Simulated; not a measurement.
Results of rVV10 (plane waves, PAW) for 1T (CdI2-type) CaI2.

Settings: plane-wave cutoff 500 eV, scalar-relativistic PAW data made under PBE.

Computed at the level's own relaxed cell.

Task: Predict the volume per atom, lattice parameter a and lattice parameter c.

Result: 
- volume per atom = 40.00 Å³/atom
- lattice parameter a = 4.480 Å
- lattice parameter c = 6.903 Å

Spin–orbit coupling is not included.

The computed numbers hold no vibrational or temperature effects.
